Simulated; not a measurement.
# Response to strain in Al2Cu

Consider Al₂Cu (space group I4/mcm, No. 140).

```
CELL_PARAMETERS angstrom
     -3.02971     3.02971     2.43697
      3.02971    -3.02971     2.43697
      3.02971     3.02971    -2.43697
ATOMIC_POSITIONS crystal
  Al 0.65828 0.15828 0.81655
  Al 0.84172 0.65828 0.50000
  Al 0.15828 0.34172 0.50000
  Al 0.34172 0.84172 0.18345
  Cu 0.25000 0.25000 0.00000
  Cu 0.75000 0.75000 0.00000
```

Cartesian axes are those of the cell as printed.

Strains are applied to the cell and any free atomic positions relax; under biaxial strain the out-of-plane vector relaxes too; under stress the whole cell relaxes.

Method: DFT with PBE, PAW potentials and a 420 eV plane-wave cutoff, no SOC, earlier PAW set.

Candidates:
(a) biaxial strain −1.52 %, plane normal [001], relaxed out of plane
(b) biaxial strain +1.79 %, plane normal [001], relaxed out of plane
(c) uniaxial stress, 0.5 GPa tension along x

Notes on the quantities. energy relative to the base: free energy F.

### Question
Order them by energy relative to the base, highest first.

### Answer
(b) biaxial strain +1.79 %, plane normal [001], relaxed out of plane (+5.8 meV/atom), (a) biaxial strain −1.52 %, plane normal [001], relaxed out of plane (+4.4 meV/atom), (c) uniaxial stress, 0.5 GPa tension along x (+0.1 meV/atom)

A biaxial case was relaxed in a doubled cell and then solved in the primitive one. Without a gap, meshes like the base's 12×12×12 leave anisotropic stresses uncertain by several tenths of a GPa, and small strain energies with them. Beyond what the load breaks, stability against distortions was not tested. All final runs are without spin polarisation.
